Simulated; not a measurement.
rock-salt YAs (0 0 1) on zinc-blende InP (0 0 1) (film strained to the substrate, faces as cut)

A periodic stack without vacuum, rock-salt YAs (0 0 1) on zinc-blende InP (0 0 1) (film strained to the substrate, faces as cut): substrate slab In5P6, film As4Y4, surface cells [[1, 0], [1, 1]] and [[1, 0], [1, 1]], film strained by +2.3 and +2.3 %, faces P/P and AsY/AsY as cut (like faces can put a slab off its formula).

The start was prepared with a machine-learned potential, and the result is one local minimum, with the in-plane cell held and forces under 0.04 eV/Å; the film can end far from its bulk form.

Computed with PBE (plane waves to 420 eV, PAW). No spin–orbit coupling; the runs are not spin-polarised; PBE gaps are too small against experiment. Its k-point mesh 7×7×1, Fermi–Dirac width 0.05 eV.

* **interface area**: 17.8 Å²
* **period**: 27.64 Å
* **gaps between the outermost planes at the two interfaces**: 1.86 and 1.96 Å
* **P–Y contacts across the interfaces within 1.22 times the sum of covalent radii**: 4, mean 2.95 Å
* **As–P contacts across the interfaces within 1.22 times the sum of covalent radii**: 2, mean 2.41 Å
* **In–Y contacts across the interfaces within 1.22 times the sum of covalent radii**: 1, mean 3.75 Å
* **estimate of the barrier**: withheld, since the Fermi level falls at or inside a band of the host, which a slab this thin can't settle
* **slope of the mean potential energy in the substrate**: +4.5 MV/cm × e

```yaml
crystal:
  lattice:
    - [4.21430, 0.00024, -0.02189]
    - [0.00006, 4.21412, 0.05100]
    - [-0.49334, -0.36453, 27.64047]
  atoms:
    - { symbol: In, position: [0.97888, 0.05125, 0.19706] }
    - { symbol: In, position: [0.45122, 0.55227, 0.08889] }
    - { symbol: In, position: [0.00753, 0.05307, 0.41294] }
    - { symbol: In, position: [0.49304, 0.55334, 0.30499] }
    - { symbol: In, position: [0.55098, 0.55711, 0.52137] }
    - { symbol: P, position: [0.96238, 0.55127, 0.14230] }
    - { symbol: P, position: [0.55802, 0.05137, 0.03336] }
    - { symbol: P, position: [0.00073, 0.55270, 0.35844] }
    - { symbol: P, position: [0.48646, 0.05280, 0.25039] }
    - { symbol: P, position: [0.03791, 0.54613, 0.57932] }
    - { symbol: P, position: [0.51435, 0.05565, 0.46670] }
    - { symbol: As, position: [0.28729, 0.04924, 0.75294] }
    - { symbol: As, position: [0.71229, 0.54612, 0.65286] }
    - { symbol: As, position: [0.24873, 0.04887, 0.96158] }
    - { symbol: As, position: [0.79902, 0.54987, 0.86029] }
    - { symbol: Y, position: [0.79421, 0.54944, 0.75519] }
    - { symbol: Y, position: [0.20773, 0.04707, 0.64677] }
    - { symbol: Y, position: [0.75789, 0.54955, 0.96251] }
    - { symbol: Y, position: [0.30163, 0.05017, 0.85571] }
```
